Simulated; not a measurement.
A structure of (V,Ta)N alloy cell TaV7N8 (rock salt start) off equilibrium:

```yaml
crystal:
  lattice:
    - [0.00000, 4.16858, 4.16858]
    - [4.16858, 0.00000, 4.16858]
    - [4.16858, 4.16858, 0.00000]
  atoms:
    - { symbol: V, position: [0.00000, 0.00000, 0.00000] }
    - { symbol: V, position: [0.00000, 0.00000, 0.50000] }
    - { symbol: V, position: [0.00000, 0.50000, 0.00000] }
    - { symbol: Ta, position: [0.00000, 0.50000, 0.50000] }
    - { symbol: V, position: [0.50000, 0.00000, 0.00000] }
    - { symbol: V, position: [0.50000, 0.00000, 0.50000] }
    - { symbol: V, position: [0.50000, 0.50000, 0.00000] }
    - { symbol: V, position: [0.50000, 0.50000, 0.50000] }
    - { symbol: N, position: [0.25491, 0.24509, 0.24509] }
    - { symbol: N, position: [0.25491, 0.24509, 0.75491] }
    - { symbol: N, position: [0.25491, 0.75491, 0.24509] }
    - { symbol: N, position: [0.25000, 0.75000, 0.75000] }
    - { symbol: N, position: [0.75000, 0.25000, 0.25000] }
    - { symbol: N, position: [0.74509, 0.24509, 0.75491] }
    - { symbol: N, position: [0.74509, 0.75491, 0.24509] }
    - { symbol: N, position: [0.74509, 0.75491, 0.75491] }
```

Level of theory: PBE (plane waves to 420 eV, PAW). Scalar-relativistic, without spin–orbit coupling; the runs are not spin-polarised. Its k-point mesh 5×5×5, Fermi–Dirac width 0.05 eV.

Task: What forces act on the atoms (eV/Å, in the order given), and what is the pressure?

Result: 
| atom | Fx | Fy | Fz |
|---|---|---|---|
| V1 | 0.000 | 0.000 | 0.000 |
| V2 | 0.000 | 0.000 | 0.000 |
| V3 | 0.000 | 0.000 | 0.000 |
| Ta4 | 0.000 | 0.000 | 0.000 |
| V5 | 0.000 | 0.000 | 0.000 |
| V6 | 0.000 | 0.000 | 0.000 |
| V7 | 0.000 | 0.000 | 0.000 |
| V8 | 0.000 | 0.000 | 0.000 |
| N9 | 0.108 | 0.000 | 0.000 |
| N10 | 0.000 | -0.108 | 0.000 |
| N11 | 0.000 | 0.000 | -0.108 |
| N12 | 0.000 | 0.000 | 0.000 |
| N13 | 0.000 | 0.000 | 0.000 |
| N14 | 0.000 | 0.000 | 0.108 |
| N15 | 0.000 | 0.108 | 0.000 |
| N16 | -0.108 | 0.000 | 0.000 |

Pressure: -1.15 GPa.
